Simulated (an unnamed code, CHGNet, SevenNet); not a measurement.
## Cu2ZnSnSe4 (I-42m, No. 121): properties by level of theory

```
level (code)              lattice constant a (Å)  lattice parameter c (Å)
------------------------  ----------------------  -----------------------
CHGNet 0.3.0 (CHGNet)                      5.792                        ?
CHGNet-r²SCAN (CHGNet)                         ?                   11.255
SevenNet-l3i5 (SevenNet)                       ?                        ?
LDA (unnamed code)                                   ?                        ?
PBEsol (unnamed code)                            5.661                        ?
```

**Question.** Fill in the missing entries.

**Answer.** 
- CHGNet 0.3.0 (CHGNet), lattice parameter c (Å): 11.404
- CHGNet-r²SCAN (CHGNet), lattice constant a (Å): 5.739
- SevenNet-l3i5 (SevenNet), lattice constant a (Å): 5.758
- SevenNet-l3i5 (SevenNet), lattice parameter c (Å): 11.535
- LDA (unnamed code), lattice constant a (Å): 5.597
- LDA (unnamed code), lattice parameter c (Å): 11.188
- PBEsol (unnamed code), lattice parameter c (Å): 11.310

The unnamed code's density-functional and Hartree–Fock values are scalar-relativistic unless marked +SOC, with PAW data made under PBE.

The computed numbers hold no vibrational or temperature effects.
